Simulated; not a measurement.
A self-consistent single point of ZnGa2O4 (Fd-3m, 14 atoms in the cell) with the unnamed code.

Computed with PBE0, PAW files made with PBE (plane waves; the unnamed code).

```yaml
crystal:
  lattice:
    - [0.00000, 4.09694, 4.09694]
    - [4.09694, 0.00000, 4.09694]
    - [4.09694, 4.09694, 0.00000]
  atoms:
    - { symbol: Zn, position: [0.50000, 0.50000, 0.50000] }
    - { symbol: Zn, position: [0.75000, 0.75000, 0.75000] }
    - { symbol: Ga, position: [0.12500, 0.12500, 0.62500] }
    - { symbol: Ga, position: [0.12500, 0.62500, 0.12500] }
    - { symbol: Ga, position: [0.12500, 0.12500, 0.12500] }
    - { symbol: Ga, position: [0.62500, 0.12500, 0.12500] }
    - { symbol: O, position: [0.88651, 0.34047, 0.88651] }
    - { symbol: O, position: [0.36349, 0.36349, 0.36349] }
    - { symbol: O, position: [0.34047, 0.88651, 0.88651] }
    - { symbol: O, position: [0.36349, 0.36349, 0.90953] }
    - { symbol: O, position: [0.88651, 0.88651, 0.34047] }
    - { symbol: O, position: [0.90953, 0.36349, 0.36349] }
    - { symbol: O, position: [0.88651, 0.88651, 0.88651] }
    - { symbol: O, position: [0.36349, 0.90953, 0.36349] }
```

Reference input (self-consistent single point, DFT, HSE06, plane waves, PAW files made with PBE): basis.ecutwfc = 30.9 Ry; kpoints.mp_grid.grid = 3 3 3; hamiltonian.xc = hse06; hamiltonian.pseudopotentials = {kind: paw} (the program's default PAW files); scf.occupations.method = gaussian; scf.occupations.width = 0.0007 Ry. This run's input differs from it in these lines:

Unnamed-code input:
```diff
@@ -26,3 +26,3 @@
 hamiltonian:
-  xc: hse06
+  xc: pbe0
   pseudopotentials: { paw: { folder: ./paw }, kind: paw }
```

The program printed (abridged):

```
   [... inner SCF lines left out ...]
SCF 1 stopped early in 6 iterations: F = -26313.762449 eV  dr2 = 1.28e-4
Functional: x = 0.75 pbe(κ = 0.804, μ = 0.2195149727645171) + 0.25 exact, c = pbe(β = 0.06672455060314922)
Exchange kernel: α = 0.2500, full range, Wigner–Seitz truncation, v(0) = 8313.0646 eV·Å³, q-mesh 3×3×3, nearest image of the exchange supercell L = 17.38 Å, …
SCF 2 stopped early in 6 iterations: F = -26316.344473 eV  dr2 = 1.83e-5
hybrid outer 1: dexx = +8.867e-2 eV, tail = 4.01e-4 eV
   [... lines left out ...]
hybrid outer 2: dexx = +5.616e-6 eV, tail = 1.78e-7 eV, Δε = 6.19e-3 eV (about 1.74e-4 eV left of the loop's levels), ΔF = 3.57e-3 eV/Å (tail 9.12e-4)
Exchange kernel: α = 0.2500, full range, Wigner–Seitz truncation, v(0) = 8313.0646 eV·Å³, q-mesh 3×3×3, nearest image of the exchange supercell L = 17.38 Å, …
SCF 4 converged in 2 iterations: F = -26316.341699 eV  dr2 = 1.17e-9
hybrid outer 3: dexx = +5.172e-9 eV, tail = 2.88e-9 eV, Δε = 8.95e-5 eV (about 1.44e-5 eV left of the loop's levels), ΔF = 1.40e-6 eV/Å (tail 6.09e-5)
hybrid SCF converged: 3 outer / 13 inner (+6 warm-up), last move |dexx| = 5.17e-9 eV, tail = 2.88e-9 eV
Stability not checked (fock_operator)
Free energy (F): -26316.341699 eV
Frozen-core exchange: fock
Internal energy: -26316.341699 eV  (E = F + TS)
E sigma→0 (E₀):  -26316.341699 eV
Fermi energy:    10.107125 eV
--- Forces (eV/Å), atoms counted from 1 ---
  atom   1  Zn     0.00000000    -0.00000000     0.00000000
  atom   2  Zn     0.00000000    -0.00000000    -0.00000000
  atom   3  Ga    -0.00000000     0.00000000     0.00000000
  atom   4  Ga    -0.00000000    -0.00000000     0.00000000
   [... lines left out ...]
  atom  14  O     -0.07557020     0.07557020    -0.07557020
--- Stress (GPa, compression-positive) ---
       11.539160      -0.000000       0.000000
       -0.000000      11.539160       0.000000
        0.000000       0.000000      11.539160
  P = ⅓ Tr σ = 11.5392 GPa (115.392 kbar)
  The stress holds the Pulay correction. Without it, at fixed plane waves, as pw.x and ABINIT print it: P = 11.0746 GPa
```

The run converged, with 19 iterations in all over 4 SCF loops. Against the reference run the pressure goes from 11.64 to 11.54 GPa, the largest force goes from 0.125 to 0.131 eV/Å and the gap on the mesh goes from 4.827 to 5.551 eV.

The starting cell comes from a database of computed structures (which also holds hypothetical and non-ambient phases and stackings), without a prior relaxation at this level. Its lattice was rescaled by a random factor within 2.5 % of one. With a pressure of about 12 GPa the cell is away from its equilibrium volume at this level. The unnamed code's pressure includes its estimate of the finite-basis (Pulay) stress.

Cost on one core of a shared machine: roughly 50 s.
